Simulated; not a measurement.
## Rock-salt LaS

Calculation: RPBE (plane waves, PAW).

Settings: plane-wave cutoff 520 eV, scalar-relativistic PAW data made under PBE.

Cell: relaxed at this level.

- equilibrium volume per atom: 26.07 Å³/atom
- equilibrium lattice constant a: 5.930 Å

Note: the relaxation could not lower the start's symmetry, so the cell can be a saddle point above a distorted one.

Spin–orbit coupling is not included.

Static lattice: no zero-point or thermal effects.
